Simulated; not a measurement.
Starting geometry of a relaxation of a model of amorphous Ga24O37K2, as a machine-learned potential (CHGNet) left it. It is a model cell: composition and starting density were chosen by hand, and all elements were melted together.

```
CELL_PARAMETERS angstrom
      9.33032     0.00000     0.00000
      0.00000     9.33032     0.00000
      0.00000     0.00000     9.33032
ATOMIC_POSITIONS crystal
  Ga 0.10647 0.26150 0.09616
  Ga 0.72754 0.12624 0.87903
  Ga 0.11372 0.78249 0.77706
  Ga 0.34631 0.62911 0.50146
  Ga 0.37743 0.22837 0.86158
  Ga 0.90051 0.46473 0.91892
  Ga 0.22749 0.86811 0.37271
  Ga 0.61796 0.42503 0.41879
  Ga 0.09656 0.13642 0.75262
  Ga 0.58420 0.80247 0.37654
  Ga 0.76515 0.74006 0.80292
  Ga 0.21485 0.51342 0.78765
  Ga 0.29994 0.24077 0.49817
  Ga 0.38204 0.03018 0.16812
  Ga 0.63969 0.91399 0.08477
  Ga 0.39823 0.37844 0.19541
  Ga 0.59254 0.44299 0.77083
  Ga 0.10841 0.50099 0.37256
  Ga 0.66970 0.56362 0.09349
  Ga 0.33823 0.72714 0.05968
  Ga 0.02253 0.09420 0.38625
  Ga 0.85669 0.26403 0.58478
  Ga 0.89949 0.74862 0.49275
  Ga 0.81337 0.24697 0.19759
  O  0.54736 0.97520 0.26282
  O  0.10761 0.96074 0.83972
  O  0.60519 0.64168 0.75162
  O  0.23935 0.43714 0.52088
  O  0.73037 0.91787 0.89265
  O  0.88073 0.17723 0.76491
  O  0.25152 0.67939 0.67466
  O  0.82835 0.18862 0.39769
  O  0.18797 0.66228 0.94076
  O  0.03299 0.89449 0.42694
  O  0.56609 0.19963 0.79410
  O  0.70169 0.38861 0.59601
  O  0.53099 0.60026 0.42942
  O  0.69312 0.41291 0.23467
  O  0.46025 0.30273 0.37566
  O  0.39676 0.83411 0.47174
  O  0.24405 0.09135 0.36541
  O  0.94051 0.37111 0.08890
  O  0.39023 0.42500 0.81091
  O  0.69947 0.41259 0.93785
  O  0.22087 0.66046 0.34090
  O  0.17462 0.23864 0.91337
  O  0.72203 0.11512 0.07729
  O  0.39961 0.20970 0.07716
  O  0.83516 0.64714 0.97303
  O  0.68361 0.74406 0.19192
  O  0.02731 0.45178 0.77297
  O  0.30124 0.15220 0.67967
  O  0.72677 0.83672 0.50759
  O  0.19825 0.38610 0.22418
  O  0.45277 0.55582 0.10712
  O  0.05340 0.20398 0.55788
  O  0.45404 0.88369 0.00198
  O  0.93480 0.74270 0.69474
  O  0.00341 0.11955 0.18810
  O  0.24544 0.88161 0.17145
  O  0.93061 0.56675 0.41709
  K  0.97862 0.85263 0.09659
  K  0.48049 0.91552 0.71437
```

All values below come from PBE, scalar-relativistic without spin-orbit coupling (plane waves to 420 eV, PAW). Sampling: the zone centre alone; Fermi-Dirac width 0.02 eV; no spin polarisation. The cell may change its volume and shape.

Bonds are counted up to Ga-Ga 2.68 Å, Ga-O 2.38 Å, Ga-K 3.58 Å, O-O 1.58 Å, O-K 3.23 Å, K-K 4.47 Å. Two cations that share two anions don't count as bonded, nor two that share one unless they lie closer than Ga-Ga 2.61 Å, Ga-K 3.48 Å, K-K 4.34 Å.

Question: What does the relaxation do?

Answer: The energy falls by 17 meV/atom in 22 steps, and the largest force component goes from 0.27 to 0.025 eV/Å. The calculation finished and met its thresholds. The volume changes by +3.6 %, to 841.3 Å³ (the energy change holds a step of up to some meV/atom where a fresh plane-wave basis is taken at the new cell). Stress components of up to 0.1 GPa stay. Mean coordination at one set of cut-offs (metal atoms count anions alone where O, N, F or Cl are present): Ga 4.46 to 4.42, O 3.32 to 3.27, K 8.00 to 7.50.

Question: Which 6 atoms move most, and how (Å, apart from the cell's own change and a common shift)?

Answer: 
```tsv
atom	dx	dy	dz
O35	-0.23	-0.75	0.37
O57	0.55	-0.61	-0.15
O44	0.19	-0.48	-0.61
O29	0.43	0.04	0.33
Ga14	-0.07	0.33	0.40
O48	-0.45	0.15	0.20
```
